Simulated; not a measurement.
Take NbN in the rock salt structure (space group Fm-3m, No. 225; relaxed with 0.1 eV smearing) as the base.

```
NbN
1.0
    0.00000     2.20610     2.20610
    2.20610     0.00000     2.20610
    2.20610     2.20610     0.00000
N Nb
1 1
Direct
  0.00000   0.00000   0.00000
  0.50000   0.50000   0.50000
```

Cartesian axes are those of the cell as printed.

Calculations: r2SCAN/PAW, without spin-orbit coupling, earlier PAW set.

It is then changed as follows: the cell is compressed by 3.38 % along y with no lateral relaxation; the atoms relax in the strained cell.

Task: Predict the stress tensor and what it implies for the stiffness.

Result: Stress of the strained cell less that of the base (GPa, compression positive):
```
    5.2     0.0     0.0
    0.0    28.3     0.0
    0.0     0.0     5.2
```

Then −Δσ_ii/ε with ε = -0.0338 gives secant stiffness values (nonlinear terms included at this strain): C22 ≈ 836 GPa, C12 ≈ 155 GPa and C23 ≈ 155 GPa.

As a check, the harmonic strain energy −½ V₀ Δσ:ε is 32 meV/atom; the computed energy rise is 30 meV/atom.

Whether these cells are dynamically stable was not tested. The final runs are not spin-polarised.
